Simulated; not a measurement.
# Defect calculation: Se_S in monolayer 1H WS2

All values below come from PBE, PAW (plane waves to 420 eV). Details: 48-site cell; 3×3×1 Γ-centred k-points; start: the S site; no spin–orbit coupling.

Neighbours after relaxation, in Å: of the Se atom: W 2.55, W 2.55, W 2.55.

Formation energies E_f are those of the neutral cell. Chemical conditions: W-rich (Δμ(S) = -1.26 eV, Δμ(Se) = -0.84 eV, bounded by bulk 2H WSe2; only phases computed here count, gases as isolated molecules at 0 K). Reference phases: S: S8 molecule in a box, Se: trigonal Se.

| charge | moment (μB) | point group | largest move off a lattice site (Å) | E_f, W-rich (eV) |
|---|---|---|---|---|
| 0 | not spin-polarised | C3v | 0.20 | 0.00 |

Point groups are those of the whole cell at tolerances of 0.03 and 0.1 Å ("near" where only the looser one holds); none is given for unsettled states.

All states together cost about 30 core-minutes (a rough figure).
